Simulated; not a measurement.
## What uniaxial strain ε_zz = −1.00 % does to Ge

Base system: Ge in the diamond structure (space group Fd-3m, No. 227; a = 5.762 Å). Axes: x, y, z lie along the cube axes.

Modification: the cell is compressed by 1.00 % along z with no lateral relaxation; the atoms relax in the strained cell.

The values are results of PBE (PAW; 420 eV plane waves; spin-orbit coupling left out), not measurements. Settings: 14×14×14 k-points, 0.05 eV Fermi–Dirac smearing.

```csv
quantity,base,changed,shift
volume per atom,23.91 Å³,23.67 Å³,-0.24 Å³
space group,Fd-3m (No. 227),I4_1/amd (No. 141),–
shortest interatomic distance,2.495 Å,2.487 Å,-0.008 Å
energy relative to the base (free energy F),0 meV/atom,+0.8 meV/atom,+0.8 meV/atom
"pressure (mean of the normal stresses, compression positive)",0.0 GPa,0.6 GPa,+0.6 GPa
band gap (uncertain: the edges found look like a band crossing or inverted bands; the changed cell),zero,0.07 eV,–
"stress (xx, yy, zz, yz, xz, xy; compression positive) (rough)",–,"(0.4, 0.4, 1.0, 0.0, 0.0, 0.0) GPa",–
```

Without a gap, meshes like the base's 14×14×14 leave anisotropic stresses uncertain by several tenths of a GPa, and small strain energies with them. No phonon test of stability was made. A zero or small gap of Ge can be the functional's error rather than a property of the material.
